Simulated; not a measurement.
By hand: formation energy of SiB6 (Pm-3m) from the elements

Consider the formation energy of SiB6 (Pm-3m) from the elements. Reaction: 6 B (R-3m) + Si (diamond) → SiB6 (Pm-3m). A negative value means that the right-hand side lies lower. The value is per atom of the solid.

SiB6 (Pm-3m), 7 atoms in the cell; this is a structure built by hand that this text hasn't matched to a measured one. Conventional cell: a = b = c = 4.132 Å, α = β = γ = 90.00°.

Method: PAW, neutral cells at 0 K with nuclei at rest, on structures from PBE. The program runs with its PAW set soft_1. Other levels take these structures. The lattices are those relaxed with PBE, so at other levels the solids can be strained, which adds to the spread. A dispersion term (D3(BJ), or D4 for r2SCAN) was computed beside these levels and is taken off wherever the name lacks it. Space groups of crystals are read within 0.01 Å.

Total energies of the cells in eV, at zero smearing width. They compare only within one column; the weights balance every element.

```csv
cell,atoms,weight,r2SCAN,PBE+D3(BJ)
SiB6 (Pm-3m),7,+2,-1574.82715,-1569.71772
B (R-3m),12,−1,-1878.64557,-1873.45520
Si (diamond),2,−1,-1278.12992,-1272.23847
```

r2SCAN: 2 × (-1574.82715) − (-1878.64557) − (-1278.12992) = 7.121 eV; dividing by 14 atoms gives 0.51 eV/atom.

PBE+D3(BJ): 2 × (-1569.71772) − (-1873.45520) − (-1272.23847) = 6.258 eV; dividing by 14 atoms gives 0.45 eV/atom.

What follows from the r2SCAN value: A formula unit of SiB6 has 7 atoms, so it forms with 0.5087 × 7 = 3.561 eV, or 343.6 kJ/mol at 96.485 kJ/mol per eV.
